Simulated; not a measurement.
Input and output of a self-consistent single point for BaSn3Au (I4mm, 5 atoms in the cell) (unnamed code).

Computed with LDA (PW92), default PAW files made with PBE (plane waves; the unnamed code).

The change in words: lattice scaled by 0.98; basis.ecutwfc: 420 eV → 170 eV. Reference geometry:
```
BaSn3Au
1.0
   -2.52253     2.52253     5.57728
    2.52253    -2.52253     5.57728
    2.52253     2.52253    -5.57728
Ba Sn Au
1 3 1
Direct
  0.00476   0.00476   0.00000
  0.60129   0.60129   0.00000
  0.74955   0.24955   0.50000
  0.24955   0.74955   0.50000
  0.35723   0.35723   0.00000
```

Reference input (self-consistent single point, DFT, LDA (PW92), plane waves, default PAW files made with PBE): basis.ecutwfc = 420 eV; kpoints.mp_grid.grid = 5 5 5; hamiltonian.xc = lda; hamiltonian.pseudopotentials = {kind: paw} (the program's default PAW files); scf.occupations.method = fermi_dirac; scf.occupations.width = 0.1 eV. This run's input differs from it in these lines:

Unnamed-code input:
```diff
@@ -3,5 +3,5 @@
   lattice:
-    - [-2.522529, 2.522529, 5.577278]
-    - [2.522529, -2.522529, 5.577278]
-    - [2.522529, 2.522529, -5.577278]
+    - [-2.472078, 2.472078, 5.465732]
+    - [2.472078, -2.472078, 5.465732]
+    - [2.472078, 2.472078, -5.465732]
   atoms:
@@ -13,3 +13,3 @@
 basis:
-  ecutwfc: 420.0
+  ecutwfc: 170.0
 kpoints:
```

Output (repeated stretches shortened):

```
SCF iter   1: F=—  HF=-36216.217284 eV  |F-HF|=—  |Δ(HF+E_count)|=         —  Δρ=1.49e-1  dr2=1.93e1  ethr=1.77e-3  ⟨swp⟩=7.7  Hψ=3271  notcnv=0
all-band conjugate gradients solve this SCF's bands
preconditioner: auto → Kerker (q_TF=auto, 2.455 Å⁻¹)
SCF iter   2: F=—  HF=-36206.586789 eV  |F-HF|=—  |Δ(HF+E_count)|=    9.63e0  Δρ=6.30e-2  dr2=2.37e0  ethr=1.77e-3  ⟨swp⟩=3.0  Hψ=1789  notcnv=0  defer=1
   [... lines left out ...]
SCF iter   6: F=—  HF=-36205.085123 eV  |F-HF|=—  |Δ(HF+E_count)|=   6.21e-5  Δρ=1.41e-4  dr2=3.82e-5  ethr=4.32e-7  ⟨swp⟩=2.1  Hψ=1077  notcnv=0  defer=2
SCF iter   7: F=—  HF=-36205.085114 eV  |F-HF|=—  |Δ(HF+E_count)|=   9.25e-6  Δρ=2.50e-5  dr2=2.05e-6  ethr=5.38e-8  ⟨swp⟩=2.0  Hψ=936  notcnv=0  defer=2
SCF iter   8: F=—  HF=-36205.085113 eV  |F-HF|=—  |Δ(HF+E_count)|=   6.23e-7  Δρ=5.75e-6  dr2=1.16e-7  ethr=2.88e-9  ⟨swp⟩=2.0  Hψ=1004  notcnv=0  defer=2
SCF iter   9: F=-36205.085113 eV  HF=-36205.085113 eV  |F-HF|=5.44e-9  |Δ(HF+E_count)|=   3.49e-8  Δρ=1.79e-6  dr2=9.59e-9  ethr=1.41e-10  ⟨swp⟩=5.8  Hψ=2564  notcnv=0
SCF 1 converged in 9 iterations: F = -36205.085113 eV  dr2 = 9.59e-9
Free energy (F): -36205.085113 eV
Internal energy: -36205.015257 eV  (E = F + TS)
E sigma→0 (E₀):  -36205.050185 eV
Entropy (-TS):   -0.069856 eV (-13.971 meV/atom)
Fermi energy:    12.413196 eV
--- Forces (eV/Å), atoms counted from 1 ---
  atom   1  Ba    -0.00000000     0.00000000    -0.44890239
  atom   2  Sn     0.00000000     0.00000000    -0.56855080
  atom   3  Sn     0.00000000    -0.00000000     0.70093994
  atom   4  Sn    -0.00000000    -0.00000000     0.70093994
  atom   5  Au    -0.00000000     0.00000000    -0.38444162
--- Stress (GPa, compression-positive) ---
        0.319562      -0.000000       0.000000
       -0.000000       0.319562      -0.000000
        0.000000      -0.000000      -2.199651
  P = ⅓ Tr σ = -0.5202 GPa (-5.202 kbar)
  The stress holds the Pulay correction. Without it, at fixed plane waves, as pw.x and ABINIT print it: P = -423.1594 GPa
```

The run converged in 9 iterations. Against the reference run the free energy goes up by 16.2 eV/atom, the pressure goes from -2.81 to -0.52 GPa and the largest force goes from 0.229 to 0.701 eV/Å.

The starting cell comes from a database of computed structures (which also holds hypothetical and non-ambient phases and stackings), without a prior relaxation at this level. Its lattice was rescaled by up to half a per cent. One atom was moved a little off its site on purpose. For this run, on top of that: lattice scaled by 0.98. The unnamed code's pressure includes its estimate of the finite-basis (Pulay) stress. Without the estimate this run gives -423.16 GPa. The cutoff lies far below what these files need: the rise in energy comes almost wholly from the too small basis, not from the compression, and the pressure and forces of this run aren't reliable.
